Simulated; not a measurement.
Gap of rock salt AlN, (001) cell, strained to AlN -2.0% (AlN held in this type, which need not be the stable form; held in plane at the lattice of AlN strained by -2 %), on one geometry relaxed at PBE.

Methods: PBE (plane waves to 420 eV, PAW); r2SCAN (plane waves to 500 eV, PAW); HSE06 (plane waves to 420 eV, PAW). Geometries and values that name no level are of the first. Scalar-relativistic, without spin–orbit coupling; PBE gaps are too small against experiment. Its k-point mesh 11×11×8, Fermi–Dirac width 0.01 eV. HSE06 ran on meshes of its own (7×7×5); its edges and gaps are taken over the mesh and over extra points off it, mostly where PBE has its edges.

```tsv
level	gap (eV)
PBE	4.40
r2SCAN	…
HSE06	5.75
```

Q: Complete the blanks.

A: 
- r2SCAN, gap (eV): 5.25
